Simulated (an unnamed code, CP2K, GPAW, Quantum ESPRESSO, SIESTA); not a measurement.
As (P-1, 2 atoms in the cell) computed with different codes at matched settings

Self-consistent single point.

```
As
1.0
    1.87741     1.08392     3.70434
   -1.87741     1.08392     3.70434
    0.00000    -2.16785     3.70434
As
2
Direct
  0.21578   0.22546   0.22706
  0.78422   0.77454   0.77294
```

Shared settings, as the unnamed code writes them: kpoints.mp_grid.grid = 7 7 7; scf.occupations.method = fermi_dirac; scf.occupations.width = 0.0073 Ry. Potentials and cutoffs stand in the table.

| code | model | pressure (GPa) | largest force (eV/Å) | cutoff |
|---|---|---|---|---|
| Quantum ESPRESSO | PBEsol, SSSP 1.1.2 precision (PBE) pseudopotentials | -0.15 | 0.649 | 45 Ry |
| GPAW | PBEsol, GPAW PAW datasets PBEsol (made by gpaw-setup) | -0.36 | 0.630 | 600 eV |
| CP2K | PBEsol, GPW, DZVP-MOLOPT-SR-GTH basis, GTH-PBE potentials (GTH_POTENTIALS) | 1.58 | 0.928 | grid 400 Ry |
| SIESTA | GGA PBEsol, numerical atomic orbitals DZP, PseudoDojo PBEsol standard norm-conserving potentials (rewritten from UPF to PSML) | 3.65 | 1.498 | grid 300 Ry |
| unnamed code | PBEsol, default PAW files made with PBE | -0.62 | 0.573 | 30.9 Ry |

The spread over the programs that give each value: pressure within 4.27 GPa; largest force within 0.925 eV/Å.

CP2K and SIESTA use small atom-centred bases, whose incompleteness enters pressures, forces and empty levels differently from a plane-wave cutoff. The unnamed code's pressure is given at a fixed set of plane waves, as the other plane-wave codes print theirs. In the pressure, CP2K (by 1.94) and SIESTA (by 4.01) lie more than 1 GPa from the median of the plane-wave programs. In the force vectors, CP2K (by 0.312) and SIESTA (by 0.895) lie more than 0.08 eV/Å from the median of the plane-wave programs.

The starting cell comes from a database of computed structures (which also holds hypothetical and non-ambient phases and stackings), without a prior relaxation at this level. Its atoms were displaced at random from the sites of space group no. 166.

Left out of this page: PySCF and Elk (not drawn, or without a comparable value); FLEUR (unsound by tests on forces, stress, charge or solver warnings).

Keys are those of the unnamed code.
